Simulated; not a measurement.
Here is the system:

Host crystal: monoclinic ZrO2, with a band gap (PBE, scalar-relativistic without spin-orbit coupling).

End structure of Ag on the 1x1 (100) surface of monoclinic ZrO2 (cut with top plane 2 O), one in a 1x1 cell, started at the site 'hollow O-O-O':

```yaml
crystal:
  lattice:
    - [5.24177, 0.00000, 0.00000]
    - [0.00000, 5.37884, 0.00000]
    - [0.00000, 0.00000, 29.00000]
  atoms:
    - { symbol: O, position: [0.19624, 0.87249, 0.33776] }
    - { symbol: O, position: [0.30376, 0.37249, 0.33776] }
    - { symbol: Zr, position: [0.07348, 0.16444, 0.37438] }
    - { symbol: Zr, position: [0.42652, 0.66444, 0.37438] }
    - { symbol: O, position: [0.74107, 0.90195, 0.40069] }
    - { symbol: O, position: [0.75893, 0.40195, 0.40069] }
    - { symbol: O, position: [0.24260, 0.43749, 0.42438] }
    - { symbol: O, position: [0.25740, 0.93749, 0.42438] }
    - { symbol: Zr, position: [0.55443, 0.17422, 0.45111] }
    - { symbol: Zr, position: [0.94557, 0.67422, 0.45111] }
    - { symbol: O, position: [0.66766, 0.50149, 0.48762] }
    - { symbol: O, position: [0.83234, 0.00149, 0.48762] }
    - { symbol: O, position: [0.16657, 0.67393, 0.51232] }
    - { symbol: O, position: [0.33165, 0.17384, 0.51211] }
    - { symbol: Zr, position: [0.05315, 0.00044, 0.54895] }
    - { symbol: Zr, position: [0.44827, 0.50097, 0.54877] }
    - { symbol: O, position: [0.74107, 0.73968, 0.57724] }
    - { symbol: O, position: [0.75539, 0.24072, 0.57695] }
    - { symbol: O, position: [0.24673, 0.27123, 0.59838] }
    - { symbol: O, position: [0.25573, 0.76863, 0.59869] }
    - { symbol: Zr, position: [0.56985, 0.00640, 0.62870] }
    - { symbol: Zr, position: [0.93737, 0.50391, 0.62489] }
    - { symbol: O, position: [0.74110, 0.27980, 0.66544] }
    - { symbol: O, position: [0.79775, 0.78258, 0.66497] }
    - { symbol: Ag, position: [0.12388, 0.02844, 0.69792] }
```

Slab: 25 atoms, 9.4 Å thick at the start under the adsorbate (thin: gaps and levels are the slab's own); k 4x4x1, smearing 0.01 eV, dipole-corrected; 12 atoms held, the rest relaxed; no symmetry held; spin-polarised, ending with about 1.0 μB a cell; orders that need a larger cell were not tried, no spin-orbit, no U, no dispersion correction. At the end the nearest atoms to Ag are two O, at 2.36 and 2.60 Å; the nearest Zr is at 3.08 Å. In PBE it is, or lies within 0.03 eV of, the lowest of the starts that converged.

A negative adsorption energy means that the adsorbate is more stable on the surface than in its reference.

Task: Predict the change of the step from the bottom to the top vacuum level, against the clean slab from the program with PBE.

Result: -0.65 eV

Task: Predict the adsorption energy against an atom of fcc Ag from PBE.

Result: 1.80 eV

Task: What is the computed highest filled level below the top vacuum level (PBE)?

Result: 4.39 eV

Task: What gap of the slab on its k-mesh does PBE give?

Result: 0.15 eV
